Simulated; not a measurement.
A structure of Ag-slab on WS2 (a run towards one local minimum of the spacing) (WS2 trigonal-prismatic (1H); with S of the lower layer towards Ag of the upper; layers strained to one cell) off equilibrium:

```yaml
crystal:
  lattice:
    - [8.35888, 0.00000, 0.00000]
    - [-4.17944, 7.23900, 0.00000]
    - [0.00000, 0.00000, 31.08900]
  atoms:
    - { symbol: S, position: [0.23810, 0.04762, 0.28949] }
    - { symbol: S, position: [0.38095, 0.47619, 0.28949] }
    - { symbol: S, position: [0.52381, 0.90476, 0.28949] }
    - { symbol: S, position: [0.66667, 0.33333, 0.28949] }
    - { symbol: S, position: [0.80952, 0.76190, 0.28949] }
    - { symbol: S, position: [0.95238, 0.19048, 0.28949] }
    - { symbol: S, position: [0.09524, 0.61905, 0.28949] }
    - { symbol: W, position: [0.19048, 0.23810, 0.33999] }
    - { symbol: W, position: [0.33333, 0.66667, 0.33999] }
    - { symbol: W, position: [0.47619, 0.09524, 0.33999] }
    - { symbol: W, position: [0.61905, 0.52381, 0.33999] }
    - { symbol: W, position: [0.76190, 0.95238, 0.33999] }
    - { symbol: W, position: [0.90476, 0.38095, 0.33999] }
    - { symbol: W, position: [0.04762, 0.80952, 0.33999] }
    - { symbol: S, position: [0.23810, 0.04762, 0.39049] }
    - { symbol: S, position: [0.38095, 0.47619, 0.39049] }
    - { symbol: S, position: [0.52381, 0.90476, 0.39049] }
    - { symbol: S, position: [0.66667, 0.33333, 0.39049] }
    - { symbol: S, position: [0.80952, 0.76190, 0.39049] }
    - { symbol: S, position: [0.95238, 0.19048, 0.39049] }
    - { symbol: S, position: [0.09524, 0.61905, 0.39049] }
    - { symbol: Ag, position: [0.00000, 0.00000, 0.48377] }
    - { symbol: Ag, position: [0.00000, 0.33333, 0.48377] }
    - { symbol: Ag, position: [0.00000, 0.66667, 0.48377] }
    - { symbol: Ag, position: [0.33333, 0.00000, 0.48377] }
    - { symbol: Ag, position: [0.33333, 0.33333, 0.48377] }
    - { symbol: Ag, position: [0.33333, 0.66667, 0.48377] }
    - { symbol: Ag, position: [0.66667, 0.00000, 0.48377] }
    - { symbol: Ag, position: [0.66667, 0.33333, 0.48377] }
    - { symbol: Ag, position: [0.66667, 0.66667, 0.48377] }
    - { symbol: Ag, position: [0.88889, 0.77778, 0.55936] }
    - { symbol: Ag, position: [0.88889, 0.11111, 0.55936] }
    - { symbol: Ag, position: [0.88889, 0.44444, 0.55936] }
    - { symbol: Ag, position: [0.22222, 0.77778, 0.55936] }
    - { symbol: Ag, position: [0.22222, 0.11111, 0.55936] }
    - { symbol: Ag, position: [0.22222, 0.44444, 0.55936] }
    - { symbol: Ag, position: [0.55556, 0.77778, 0.55936] }
    - { symbol: Ag, position: [0.55556, 0.11111, 0.55936] }
    - { symbol: Ag, position: [0.55556, 0.44444, 0.55936] }
    - { symbol: Ag, position: [0.77778, 0.88889, 0.63494] }
    - { symbol: Ag, position: [0.77778, 0.22222, 0.63494] }
    - { symbol: Ag, position: [0.77778, 0.55556, 0.63494] }
    - { symbol: Ag, position: [0.11111, 0.88889, 0.63494] }
    - { symbol: Ag, position: [0.11111, 0.22222, 0.63494] }
    - { symbol: Ag, position: [0.11111, 0.55556, 0.63494] }
    - { symbol: Ag, position: [0.44444, 0.88889, 0.63494] }
    - { symbol: Ag, position: [0.44444, 0.22222, 0.63494] }
    - { symbol: Ag, position: [0.44445, 0.55556, 0.63494] }
    - { symbol: Ag, position: [0.00000, 0.00000, 0.71052] }
    - { symbol: Ag, position: [0.00000, 0.33333, 0.71052] }
    - { symbol: Ag, position: [0.00000, 0.66667, 0.71052] }
    - { symbol: Ag, position: [0.33333, 0.00000, 0.71052] }
    - { symbol: Ag, position: [0.33333, 0.33333, 0.71052] }
    - { symbol: Ag, position: [0.33333, 0.66667, 0.71052] }
    - { symbol: Ag, position: [0.66667, 0.00000, 0.71052] }
    - { symbol: Ag, position: [0.66667, 0.33333, 0.71052] }
    - { symbol: Ag, position: [0.66667, 0.66667, 0.71052] }
```

Method: PBE+D3(BJ) (plane waves to 420 eV, PAW). No spin–orbit coupling. Its k-point mesh 5×5×1, Fermi–Dirac width 0.05 eV. A dipole correction is on.

Problem. What forces act on the atoms (eV/Å, in the order given)?

Solution. 
| atom | Fx | Fy | Fz |
|---|---|---|---|
| S1 | 0.002 | 0.001 | -0.144 |
| S2 | -0.004 | 0.002 | -0.143 |
| S3 | 0.000 | -0.004 | -0.143 |
| S4 | 0.000 | 0.000 | -0.136 |
| S5 | 0.000 | -0.002 | -0.144 |
| S6 | -0.001 | 0.001 | -0.144 |
| S7 | 0.003 | 0.002 | -0.143 |
| W8 | -0.009 | 0.001 | 0.006 |
| W9 | 0.000 | 0.000 | 0.017 |
| W10 | 0.012 | 0.003 | 0.012 |
| W11 | -0.003 | -0.012 | 0.012 |
| W12 | 0.004 | -0.009 | 0.006 |
| W13 | -0.009 | 0.009 | 0.012 |
| W14 | 0.006 | 0.008 | 0.006 |
| S15 | 0.029 | -0.031 | 0.290 |
| S16 | 0.033 | -0.068 | 0.278 |
| S17 | 0.042 | 0.063 | 0.278 |
| S18 | 0.000 | 0.000 | 0.304 |
| S19 | -0.041 | -0.010 | 0.290 |
| S20 | 0.012 | 0.041 | 0.290 |
| S21 | -0.076 | 0.005 | 0.278 |
| Ag22 | 0.000 | 0.000 | -0.295 |
| Ag23 | 0.033 | -0.059 | -0.346 |
| Ag24 | 0.052 | -0.034 | -0.347 |
| Ag25 | -0.068 | 0.001 | -0.346 |
| Ag26 | 0.003 | 0.062 | -0.347 |
| Ag27 | 0.000 | 0.000 | -0.266 |
| Ag28 | -0.055 | -0.028 | -0.347 |
| Ag29 | 0.000 | 0.000 | -0.463 |
| Ag30 | 0.035 | 0.058 | -0.346 |
| Ag31 | 0.004 | 0.000 | -0.003 |
| Ag32 | -0.002 | -0.003 | -0.003 |
| Ag33 | -0.004 | -0.004 | -0.020 |
| Ag34 | -0.004 | 0.005 | -0.001 |
| Ag35 | -0.002 | 0.003 | -0.003 |
| Ag36 | -0.003 | -0.006 | -0.001 |
| Ag37 | 0.006 | 0.001 | -0.001 |
| Ag38 | -0.001 | 0.005 | -0.020 |
| Ag39 | 0.005 | -0.002 | -0.020 |
| Ag40 | 0.000 | 0.000 | -0.057 |
| Ag41 | -0.002 | 0.000 | -0.054 |
| Ag42 | 0.001 | -0.002 | -0.054 |
| Ag43 | 0.000 | 0.000 | -0.057 |
| Ag44 | 0.000 | 0.000 | -0.057 |
| Ag45 | -0.002 | -0.002 | -0.057 |
| Ag46 | -0.001 | 0.003 | -0.057 |
| Ag47 | 0.001 | 0.002 | -0.054 |
| Ag48 | 0.003 | -0.001 | -0.057 |
| Ag49 | 0.000 | 0.000 | 0.288 |
| Ag50 | 0.000 | 0.000 | 0.288 |
| Ag51 | -0.001 | -0.001 | 0.289 |
| Ag52 | 0.000 | 0.000 | 0.288 |
| Ag53 | 0.001 | -0.001 | 0.289 |
| Ag54 | 0.000 | 0.000 | 0.283 |
| Ag55 | 0.000 | 0.002 | 0.289 |
| Ag56 | 0.000 | 0.000 | 0.295 |
| Ag57 | 0.000 | 0.000 | 0.288 |
